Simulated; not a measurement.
Structures of equal composition on the (111) surface of silicon: C on one of 1 surface atoms, no caps; C on one of 1 atoms under the surface, no caps. The slabs share one bottom face, and each structure is named by its start. These are constructed structures in small cells; real faces may alloy, dewet or reconstruct in larger ones, and not all known structures of the face are among them. Slabs of about 12 Å, Fermi-Dirac smearing of 0.025 eV. Bottom of the slabs: built like the top, H on every dangling bond, free. Relaxed from the named starts with such symmetry as they have, on meshes of like density; energies extrapolated to zero smearing; spin only where a row says so; no spin-orbit coupling, no U. Brackets mark spin-polarised runs, whose order is one that fits the cell.

Calculation: PBE (plane waves to 420 eV, PAW).

**Question.** Order them by energy per 1x1 cell (lowest first) at the level PBE.

**Answer.** C on one of 1 atoms under the surface, no caps (0.000 eV [spin, 0.8 μB a cell], no gap on the mesh), C on one of 1 surface atoms, no caps (0.310 eV [spin, 1.0 μB a cell], no gap on the mesh)
